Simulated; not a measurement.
## A computed series for PbTe: alloy series

Base system: PbTe in the rock salt structure (space group Fm-3m, No. 225; a = 6.569 Å).

The other end (x = 1) is PbS in the rock salt structure (space group Fm-3m, No. 225): 27.12 Å³/atom, gap 0.50 eV.

S replaces a fraction x of Te; each row is one arrangement (x, atoms in the cell, starting space group or random), fully relaxed.

Level of theory: Kohn–Sham DFT with the PBE functional, run with PAW and 420 eV plane waves, scalar-relativistic without spin-orbit coupling, earlier PAW set.

```
S fraction x            volume per atom (Å³/atom)
----------------------  -------------------------
0                                          35.439
0.25 (C2/m, 8 atoms)                       33.156
0.25 (R-3m, 8 atoms)                       33.162
0.5 (C2/m, 8 atoms)                             ?
0.75 (R-3m, 8 atoms)                       29.027
0.75 (I4/mmm, 8 atoms)                     29.409
0.75 (C2/m, 8 atoms)                       29.036
1                                          27.122
```

Q: Fit V(x) = (1 − x) V(0) + x V(1) − b x(1 − x) with the ends held (b = 0 is Vegard's rule) to the rows shown and predict the withheld row.

A: Least squares on the printed values gives b = 0.57 Å³/atom, against 31.280 Å³/atom from the straight line alone (largest residual 0.314 Å³/atom); this predicts 31.138 Å³/atom, and the run gives 31.027 Å³/atom, 0.111 lower.

Each cell is one ordered arrangement of few atoms, which overstates ordering effects compared with a random alloy. Spin-orbit coupling, missing from the scalar runs, can matter with Pb and Te. Whether these cells are dynamically stable was not tested.
